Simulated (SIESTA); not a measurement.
# Short convergence ladders for the (111) slab of Sn (cut from a parent of space group no. 227; 4 atoms in the cell)

```xyz
4
Lattice="4.6022 0.0000 0.0000 2.3011 3.9856 0.0000 0.0000 0.0000 20.5760" Properties=species:S:1:pos:R:3 pbc="T T T"
Sn     4.0269     2.3249     7.0000
Sn     4.0269     2.3249     9.8183
Sn     6.3280     3.6535    10.7577
Sn     6.3280     3.6535    13.5760
```

Base method: GGA PBE, numerical atomic orbitals DZP, PseudoDojo PBE standard norm-conserving potentials (rewritten from UPF to PSML) in SIESTA.

Base settings: XC.functional = GGA; XC.authors = PBE; potentials = PseudoDojo PBE standard; PAO.BasisSize = DZP; PAO.EnergyShift = 0.005 Ry; MeshCutoff = 400 Ry; kgrid.MonkhorstPack = 3 3 1; OccupationFunction = FD; ElectronicTemperature = 0.02 eV; MaxSCFIterations = 150.

**The vacuum**

The mesh stays at the base's, so the ladder's end is converged at best in this setting alone.

Only quantities that move along the ladder and can be compared are tabulated; forces are left out, as grid noise moves with the cell.

| vacuum between outermost atoms (Å) | free energy less the last step's (meV/atom) |
|---|---|
| 3.0 | -272.77 |
| 5.0 | -34.97 |
| 7.0 | -0.84 |
| 10.0 | -0.06 |
| 14.0 | -0.04 |
| 30.0 | 0.00 |

Smallest vacuum between outermost atoms (Å) that holds the free energy within 0.5 meV/atom of the last step, with all finer ones: 10.0; the step before is off by 0.84 meV/atom.

**The k-point mesh**

Only quantities that move along the ladder and can be compared are tabulated.

| kgrid.MonkhorstPack | free energy less the last step's (meV/atom) | largest difference of a force vector from the last step's (eV/Å) |
|---|---|---|
| 2 2 1 | 103.17 | 0.139 |
| 3 3 1 | 134.03 | 0.245 |
| 5 5 1 | 8.08 | 0.006 |
| 7 7 1 | 1.38 | 0.004 |
| 10 10 1 | 0.64 | 0.007 |
| 13 13 1 | 0.56 | 0.002 |
| 21 21 1 | 0.00 | 0.000 |

Coarsest kgrid.MonkhorstPack that holds the free energy within 2 meV/atom of the last step, with all finer ones: 7 7 1; the step before is off by 8.1 meV/atom.

Coarsest kgrid.MonkhorstPack that holds the forces within 0.005 eV/Å of the last step, with all finer ones: 13 13 1; the step before is off by 0.007 eV/Å.

**The cutoff of the real-space grid**

The mesh stays at the base's, so the ladder's end is converged at best in this setting alone.

Only quantities that move along the ladder and can be compared are tabulated.

| MeshCutoff | free energy less the last step's (meV/atom) |
|---|---|
| 200 Ry (212 Ry used) | -15.37 |
| 240 Ry (241 Ry used) | -8.94 |
| 280 Ry (305 Ry used) | -3.40 |
| 340 Ry (376 Ry used) | -2.85 |
| 400 Ry (401 Ry used) | -2.72 |
| 480 Ry (507 Ry used) | -1.21 |
| 800 Ry (846 Ry used) | 0.00 |

State of the free energy at the end of the ladder: still drifting one way, by 2.7 meV/atom over the last two steps, so the last step is no safe reference.

Two neighbours can agree and both be off: 340 Ry and 400 Ry differ by 0.13 meV/atom in the free energy, yet lie about 2.7 meV/atom from the last step.

On the base run: the starting cell has typed, rounded lattice constants, without a prior relaxation at this level. The slab is cut from that crystal, and its faces are unrelaxed. The cut breaks three of the four bonds of each outermost atom, not one as on the usual (111) face of the diamond structure, so this is an unfavourable termination. Its lattice was rescaled by up to half a per cent. Values carry the incompleteness of an atom-centred basis. Without a gap this mesh is coarse (it stands for a supercell whose shortest in-plane vector is 14 Å).
